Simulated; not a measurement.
Input and output of a self-consistent single point for Rb2TlInCl6 (P1, 10 atoms in the cell) (unnamed code).

Method of the run: PBE0, default PAW files made with PBE (plane waves; the unnamed code).

```xyz
10
Lattice="0.0000 5.5887 5.5887 5.5887 0.0000 5.5887 5.5887 5.5887 0.0000" Properties=species:S:1:pos:R:3 pbc="T T T"
Rb     8.3639     8.3836     8.3770
Rb     2.7736     2.8029     2.7686
Tl     5.5986     5.6098     5.6012
In    -0.0045    -0.0120     0.0110
Cl     2.5812     5.5932     5.5943
Cl     8.6116     5.5616     5.5744
Cl     5.5870     2.5566     5.5678
Cl     5.6041     8.6371     5.6027
Cl     5.5943     5.5815     2.5940
Cl     5.5884     5.5838     8.6074
```

Reference input (self-consistent single point, DFT, HSE06, plane waves, default PAW files made with PBE): basis.ecutwfc = 420 eV; kpoints.mp_grid.grid = 2 2 2; hamiltonian.xc = hse06; hamiltonian.pseudopotentials = {kind: paw} (the program's default PAW files); scf.occupations.method = fixed. This run's input differs from it in these lines:

Unnamed-code input:
```diff
@@ -22,3 +22,3 @@
 hamiltonian:
-  xc: hse06
+  xc: pbe0
   pseudopotentials: { kind: paw }
```

The program printed (abridged):

```
   [... inner SCF lines left out ...]
SCF 1 stopped early in 3 iterations: F = -30068.130287 eV  dr2 = 1.37e-4
Functional: x = 0.75 pbe(κ = 0.804, μ = 0.2195149727645171) + 0.25 exact, c = pbe(β = 0.06672455060314922)
Exchange kernel: α = 0.2500, full range, Wigner–Seitz truncation, v(0) = 6875.1093 eV·Å³, q-mesh 2×2×2, nearest image of the exchange supercell L = 15.81 Å, …
SCF 2 stopped early in 6 iterations: F = -30082.145675 eV  dr2 = 6.27e-6
hybrid outer 1: dexx = +2.788e-2 eV, tail = 3.81e-5 eV
   [... lines left out ...]
hybrid outer 2: dexx = +4.986e-7 eV, tail = 1.30e-8 eV, Δε = 5.63e-3 eV (about 1.36e-4 eV left of the loop's levels), ΔF = 1.25e-2 eV/Å (tail 1.15e-3)
Exchange kernel: α = 0.2500, full range, Wigner–Seitz truncation, v(0) = 6875.1093 eV·Å³, q-mesh 2×2×2, nearest image of the exchange supercell L = 15.81 Å, …
SCF 4 converged in 2 iterations: F = -30082.145341 eV  dr2 = 9.15e-11
hybrid outer 3: dexx = +2.842e-10 eV, tail = 2.18e-10 eV, Δε = 2.68e-5 eV (about 4.37e-6 eV left of the loop's levels), ΔF = 1.01e-4 eV/Å (tail 1.62e-4)
the search or the solves at the SCF's close seem to have found levels that the self-consistency loop had missed (the run counts 2) …
hybrid SCF converged: 3 outer / 13 inner (+3 warm-up), last move |dexx| = 2.84e-10 eV, tail = 2.18e-10 eV
Stability not checked (fock_operator)
Free energy (F): -30082.145341 eV
Frozen-core exchange: fock
Internal energy: -30082.145341 eV  (E = F + TS)
E sigma→0 (E₀):  -30082.145341 eV
Fermi energy:    1.184273 eV
--- Forces (eV/Å), atoms counted from 1 ---
   [... lines left out ...]
  atom  10  Cl     0.01709898    -0.01411048     0.47025028
--- Stress (GPa, compression-positive) ---
       -0.824477      -0.021614      -0.025427
       -0.021614      -0.751945       0.039171
       -0.025427       0.039171      -0.844401
  P = ⅓ Tr σ = -0.8069 GPa (-8.069 kbar)
  The stress holds the Pulay correction. Without it, at fixed plane waves, as pw.x and ABINIT print it: P = -0.8171 GPa
```

The run converged, with 16 iterations in all over 4 SCF loops. Against the reference run the pressure hardly changes (-0.77 to -0.81 GPa), the largest force goes from 0.522 to 0.535 eV/Å and the gap on the mesh goes from 3.122 to 3.816 eV.

The starting cell comes from a database of computed structures (which also holds hypothetical and non-ambient phases and stackings), without a prior relaxation at this level. Its atoms were displaced at random from the sites of space group no. 225. Spin-orbit coupling is off. The unnamed code's pressure includes its estimate of the finite-basis (Pulay) stress.

Cost on one core of a shared machine: roughly 8 min.
